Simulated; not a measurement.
GaBiO$_{3}$ (Pm-3m), the program with PBEsol with spin-orbit coupling, rigid bands. Condition of this run: spin-orbit coupling switched on. Band gap 0.92 eV, N_c = 7.82e18 cm⁻³ and N_v = 4.40e20 cm⁻³ at 300 K, conductivity masses of 0.216 mₑ (electrons) and 1.55 mₑ (holes). Take k_BT = 0.02585 eV.

Find the intrinsic carrier density and the intrinsic Fermi level.

n_i = √(N_c N_v) exp(−E_g/2k_BT) = 5.87e19 × exp(−17.79) = 1.1e12 cm⁻³. The level lies (k_BT/2) ln(N_v/N_c) = 52 meV from mid-gap (positive towards the conduction band). Each 0.1 eV added to the gap lowers n_i by a factor of 6.9.

What thermal injection velocity √(2k_BT/πm) limits a ballistic channel?

1.16e7 cm/s for electrons and 4.32e6 cm/s for holes, a ratio of √(m_h/m_e) = 2.68, for dilute carriers.

What built-in voltage has an abrupt junction with N_A = 1e17 and N_D = 1e18 cm⁻³, all dopants ionised?

V_bi = E_g/e − (k_BT/e) ln(N_c N_v/(N_A N_D)) = 0.92 − 0.02585 × 10.45 = 0.65 V, for the computed gap.

Rigid bands with the computed gap; masses take one relaxation time for all states.

Computed structure with no diffraction record at hand here (it may be known, metastable or hypothetical): GaBiO3 (Pm-3m).
